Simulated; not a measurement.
Consider MoTe₂ in the 2H-MoS2 type structure (space group P6_3/mmc, No. 194; a = 3.542 Å, c = 14.182 Å; layered, stacked along the Cartesian z axis).

Structures relaxed with r2SCAN+rVV10 (plane waves to 500 eV, PAW, no SOC).

Base:

Simulated powder pattern, Cu Kα1, λ = 1.54056 Å (kinematic, ideal powder, no thermal factors, no anomalous dispersion; the 14 strongest lines at most, above 2 %, up to 2θ = 90°):

```
2θ (°)  I/Imax (%)       hkl
------  ----------  --------
12.47           31     (002)
25.10           15     (004)
29.09           42     (100)
29.77           11     (101)
34.84          100     (103)
43.42           48     (105)
51.51           11     (008)
51.56           33     (110)
60.25           10     (108)
63.74           17     (203)
69.63           12     (205)
75.87           21     (118)
80.79          9.4  (1 0 11)
86.32           15     (213)
```

Perturbation: full substitution Te → Pb, then cell and atoms are relaxed.

**Question.** Where do the lines fall after the change?

**Answer.** 
Simulated powder pattern, Cu Kα1, λ = 1.54056 Å (kinematic, ideal powder, no thermal factors, no anomalous dispersion; the 14 strongest lines at most, above 2 %, up to 2θ = 90°):

| 2θ (°) | I/Imax (%) | hkl |
|---|---|---|
| 20.86 | 32 | (004) |
| 31.52 | 17 | (006) |
| 32.65 | 27 | (100) |
| 33.08 | 16 | (101) |
| 36.38 | 100 | (103) |
| 39.06 | 10 | (104) |
| 42.30 | 14 | (105) |
| 50.11 | 19 | (107) |
| 58.26 | 21 | (110) |
| 62.58 | 11 | (114) |
| 67.76 | 11 | (116) |
| 69.74 | 17 | (1 0 11) |
| 70.66 | 15 | (203) |
| 74.70 | 12 | (118) |

The indices refer to each structure's own conventional cell; one index is shown for lines that coincide.

No phonon test of stability was made. As relaxed here, MoPb2 is a hypothetical phase, not in the database extracts checked. All final runs are without spin polarisation. MoPb2 changed shape or symmetry markedly on relaxing and may have left the parent's structure type. MoPb2 has a high density of states at the Fermi level and may be magnetic at this level.

The program is a first-principles code.
